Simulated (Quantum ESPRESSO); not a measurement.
A self-consistent single point of TiN2 (I4/mcm, 6 atoms in the cell) with Quantum ESPRESSO.

Level of theory: PBEsol+U, PseudoDojo standard norm-conserving (PBESOL) pseudopotentials (plane waves; Quantum ESPRESSO).

```
TiN2
1.0
    2.17406    -2.17406     2.66190
    2.17406     2.17406     2.66190
   -2.17406    -2.17406     2.66190
Ti N
2 4
Direct
  0.00000   0.25000   0.25000
  0.00000   0.75000   0.75000
  0.50000   0.38748   0.11252
  0.50000   0.61252   0.88748
  0.72504   0.88748   0.38748
  0.27496   0.11252   0.61252
```

Reference input (self-consistent single point, DFT, PBEsol, plane waves, PseudoDojo standard norm-conserving (PBESOL) pseudopotentials): ecutwfc = 85 Ry; occupations = smearing; smearing = fd; degauss = 0.0073499 Ry; potentials = {Ti: Ti.upf, N: N.upf}; K_POINTS = automatic 9 9 9 0 0 0; conv_thr = 1e-09 Ry; mixing_beta = 0.4. This run's input differs from it in these lines:

```diff
@@ -35,2 +35,4 @@
 9 9 9  0 0 0
+HUBBARD {atomic}
+U Ti-3d 7
```

Log, with long lists cut:

```
     Self-consistent Calculation

     iteration #  1     ecut=    85.00 Ry     beta= 0.40

     =================== HUBBARD OCCUPATIONS ===================
     ------------------------ ATOM    1 ------------------------
     Tr[ns(  1)] =   2.34963
     eigenvalues:
       0.159  0.181  0.240  0.297  0.297
     ------------------------ ATOM    2 ------------------------
     Tr[ns(  2)] =   2.34963
     eigenvalues:
       0.159  0.181  0.240  0.297  0.297

     Number of occupied Hubbard levels =    4.6993

     total energy              =    -318.01045429 Ry
     estimated scf accuracy    <       2.87169360 Ry

     iteration #  2     ecut=    85.00 Ry     beta= 0.40

     total energy              =    -318.59064676 Ry
     estimated scf accuracy    <       3.15213484 Ry

     iteration #  3     ecut=    85.00 Ry     beta= 0.40

     total energy              =    -319.00246135 Ry
     estimated scf accuracy    <       0.10811453 Ry

   [... 23 blocks of this kind left out ...]

     iteration # 27     ecut=    85.00 Ry     beta= 0.40

     total energy              =    -319.09057452 Ry
     estimated scf accuracy    <       0.00000001 Ry

     iteration # 28     ecut=    85.00 Ry     beta= 0.40
     End of self-consistent calculation

     =================== HUBBARD OCCUPATIONS ===================
     ------------------------ ATOM    1 ------------------------
     Tr[ns(  1)] =   3.91807
     eigenvalues:
       0.296  0.351  0.397  0.458  0.458
     ------------------------ ATOM    2 ------------------------
     Tr[ns(  2)] =   3.91807
     eigenvalues:
       0.296  0.351  0.397  0.458  0.458

     Number of occupied Hubbard levels =    7.8361

     the Fermi energy is    15.2894 ev

!    total energy              =    -319.09057452 Ry
     estimated scf accuracy    <          2.7E-10 Ry
     smearing contrib. (-TS)   =      -0.00198063 Ry
     internal energy E=F+TS    =    -319.08859390 Ry

     Hubbard energy            =       1.20585192 Ry

     convergence has been achieved in  28 iterations

   [... lines left out ...]

     Total force =     0.018972     Total SCF correction =     0.000000

          total   stress  (Ry/bohr**3)                   (kbar)     P=       12.50
   0.00006878  -0.00000000   0.00000000           10.12       -0.00        0.00
  -0.00000000   0.00006878   0.00000000           -0.00       10.12        0.00
  -0.00000000   0.00000000   0.00011738           -0.00        0.00       17.27

   JOB DONE.
```

The run converged in 28 iterations. Against the reference run the pressure goes from -9.19 to 1.25 GPa and the largest force goes from 0.119 to 0.244 eV/Å. The full log also holds: “c_bands:  2 eigenvalues not converged”.

The starting cell comes from a database of computed structures (which also holds hypothetical and non-ambient phases and stackings), without a prior relaxation at this level. Spin polarisation is off, so a magnetic state, if there is one, cannot be reached. The U value is a test value, and with U on an open shell several self-consistent states can exist.

Cost on one core of a shared machine: roughly 5 min.
